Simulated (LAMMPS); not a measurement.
MD from the crystal across the composition of CeO2 (fluorite) with a share x of Ce sites Yb and one O vacancy for every two Yb, which keeps the cell neutral; each row has its own temperature. Volumes and enthalpies are per atom present, so the vacancies shift them too, and enthalpies count from separated ions.

Model: classical MD, Buckingham potential of Lewis and Catlow, J. Phys. C 18, 1149 (1985), first set, used with rigid ions (no shells), PPPM sums, short-range terms cut at 10 Å, modified for these runs by an r^-4 repulsive force inside the short-range force's maximum, run in LAMMPS.

```json
[
 {"x": "0.08", "volume": "14.001 ± 0.003 Å³/atom", "state": "crystal in place, with slow hops of O within 100 ps", "enthalpy": "-33.4858 ± 0.0008 eV/atom", "self-diffusion coefficient of O (not corrected for cell size)": "(6.0 ± 0.4) × 10^-7 cm²/s", "T (K)": "1000"},
 {"x": "0.16", "volume": "14.151 ± 0.003 Å³/atom", "state": "crystal in place, with slow hops of O within 100 ps", "enthalpy": "-32.9696 ± 0.0002 eV/atom", "self-diffusion coefficient of O (not corrected for cell size)": "(9 ± 1) × 10^-7 cm²/s", "T (K)": "1200"},
 {"x": "0.3", "volume": "14.244 ± 0.003 Å³/atom", "state": "crystal in place, with slow hops of O within 100 ps", "enthalpy": "-32.1104 ± 0.0007 eV/atom", "self-diffusion coefficient of O (not corrected for cell size)": "not resolved in this run, though O hops", "T (K)": "1200"}
]
```

Caution: the potential ionic pair potential lewis1985a is fitted to static crystal properties with a polarisable anion, which is rigid here.

Caution: the random arrangement on this lattice is imposed, and need not be a phase that exists in equilibrium.

States go by the mean squared displacement: a species diffuses where it passes 1.5 Å², still rises and gives D over 1e-6 cm²/s; a crystal has left its structure where atoms of a species that does not hop lie 0.35 Å off their sites on average or a cubic box changes its shape by 3 %, or the axial ratios of another lie 8 % off the starting cell's, which the potential's own relaxation can also do.

Errors of D are the spread over four groups of atoms in one short run; a floor of about 5 %, a picked value, is safer.

The ± values are statistical; the model's systematic error is not in them.
